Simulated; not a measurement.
```
WZnOSSe
1.0
    3.22148     0.00000     0.00000
   -1.61074     2.78989     0.00000
    0.00000     0.00000    24.60000
S W Se Zn O
1 1 1 1 1
Direct
  0.66667   0.33333   0.36443
  0.33333   0.66667   0.42714
  0.66667   0.33333   0.49700
  0.00000   0.00000   0.63512
  0.66667   0.33333   0.63648
```

Values marked by level come from PBE+D3(BJ) (plane waves to 420 eV, PAW); PBE+D3(BJ) with spin-orbit coupling (plane waves to 420 eV, PAW); HSE06 (plane waves to 420 eV, PAW). Geometries and values that name no level are of the first. Values not marked SOC have no spin–orbit coupling. Its k-point mesh 12×12×1, Fermi–Dirac width 0.01 eV. HSE06 ran on meshes of its own (9×9×1); its edges and gaps are taken over the mesh and over extra points off it, mostly where PBE has its edges. A dipole correction is on.

Problem. Name the layers and their stacking, and give its binding, gap and band alignment.

Solution. ZnO-ML (1×1) on WSSe (1×1), started at antiparallel, shifted by (1/3,2/3) (WSSe trigonal-prismatic (1H); facing O atop Se, held by symmetry; ZnO-ML a predicted or substrate-bound sheet, here free; layers strained to one cell).
The step of the vacuum level across the stack (top less bottom) is -0.64 eV and the in-plane strain of ZnO-ML against the same sheet relaxed alone comes out as -1.5 %. The interaction energy of the frozen layers is -21.0 meV/Å², the interaction energy without the D3 term at this geometry is +3.3 meV/Å² and the PBE gap over the mesh and listed points off it comes out as 1.75 eV, indirect (lowest direct gap 1.82 eV). The valence and conduction edges under the vacuum level of the lower face is 5.75 and 4.00 eV. The HSE06 gap at the same geometry is 2.30 eV. The PBE+SOC gap at the same geometry is 1.45 eV. The valence and conduction offsets, upper less lower, from the shift of the potential inside the sheets is +0.01 and -0.13 eV and the pair of offsets from the separate layers' vacuum levels is +0.14 and 0.00 eV. Both are estimates from the separate layers' edges, and both miss the order of the conduction edges in the stack: there, without SOC, the valence edge lies on ZnO-ML (at Γ) and the conduction edge on WSSe (2.18 eV on the run's own energy scale), below the lowest conduction state of ZnO-ML at Γ (2.38 eV). By these states the alignment is staggered (type II), but only without SOC: WSSe's own valence edge at K (0.40 eV) lies just below that of ZnO-ML (0.43 eV). Spin-orbit coupling splits the tungsten states at K strongly and should lift WSSe's edge above that of ZnO-ML, which puts both edges on WSSe (type I).
